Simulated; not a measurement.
Consider Sb in the A7 type structure (space group R-3m, No. 166; a = 4.2685 Å, c = 10.7177 Å (hexagonal axes)).

Computed with PBEsol-D3(BJ) (PAW; 420 eV plane waves; spin-orbit coupling left out).

Base values:

```
Quantity           Result
---------------  --------
Volume per atom  28.19 Å³
Band gap             zero
```

One thing is altered: cell and atoms relaxed at a pressure of 4.5 GPa.

Q: What does the calculation give for the volume per atom and band gap after the change?

A: The volume per atom drops by 2.21 Å³ (28.19 Å³ → 25.98 Å³); the band gap stays zero.

With Sb present, leaving out spin-orbit coupling can change the band edges. Load acts through the strain it causes; cell and atoms are relaxed under it. Stability against distortions was not tested. Between 2.1 GPa and 4.5 GPa the A7 distortion vanishes in this calculation: the cell relaxed at 4.5 GPa is simple cubic (Pm-3m), so the volume change includes that change of structure.
